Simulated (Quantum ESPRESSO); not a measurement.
# A short convergence ladder for Mg₂Ge (Fm-3m, 3 atoms in the cell)

```xyz
3
Lattice="-3.1854 0.0000 3.1854 0.0000 3.1854 3.1854 -3.1854 3.1854 0.0000" Properties=species:S:1:pos:R:3 pbc="T T T"
Mg    -1.5927     1.5927     1.5927
Mg    -4.7781     4.7781     4.7781
Ge     0.0000     0.0000     0.0000
```

Base method: PBE, PseudoDojo standard norm-conserving (PBE) pseudopotentials (plane waves; Quantum ESPRESSO 7.5).

Base settings: ecutwfc = 85 Ry; occupations = smearing; smearing = fd; degauss = 0.000734986 Ry; potentials = {Mg: Mg.upf, Ge: Ge.upf}; K_POINTS = automatic 5 5 5 0 0 0; conv_thr = 1e-11 Ry; mixing_beta = 0.5.

**Zone-centre phonons against the cutoff**

In this ladder: occupations = fixed; smearing = default; degauss = default; nbnd = 25; ph.x.tr2_ph = 1e-14; ph.x.fildyn = dyn.G; ph.x.epsil = true; dynmat.x.fildyn = dyn.G; dynmat.x.asr = simple.

The mesh stays at the base's, so the ladder's end is converged at best in this setting alone. The 5 × 5 × 5 mesh is too coarse for ε∞ and Born charges: at 85 Ry, the charges before the sum rule is imposed are 1.54 e on each Mg and −4.76 e on Ge, which don't cancel. Read these two columns for their trend with the cutoff, not as values for Mg₂Ge; ε∞ is far too high.

Frequencies are those of the unrelaxed cell, without the LO-TO term of polar crystals.

Only quantities that move along the ladder and can be compared are tabulated.

```csv
ecutwfc,highest zone-centre frequency (cm⁻¹),lowest optical frequency (cm⁻¹),size of the Born charge of Ge (negative; mean of the diagonal; sum rule imposed) (e),mean ε∞
42 Ry,261.1,219.1,4.399,39.721
51 Ry,261.5,221.8,4.261,32.026
72 Ry,258.7,217.6,4.203,30.185
85 Ry,257.8,217.5,4.199,30.141
```

Coarsest ecutwfc that holds the highest zone-centre frequency within 2 cm⁻¹ of the last step, with all finer ones: 72 Ry; the step before is off by 3.7 cm⁻¹.

Coarsest ecutwfc that holds the lowest optical frequency within 2 cm⁻¹ of the last step, with all finer ones: 72 Ry; the step before is off by 4.3 cm⁻¹.

Coarsest ecutwfc that holds the mean ε∞ within 0.1 of the last step, with all finer ones: 72 Ry; the step before is off by 1.9.

On the base run: the starting cell has typed, rounded lattice constants, without a prior relaxation at this level. Its lattice was rescaled by up to half a per cent.
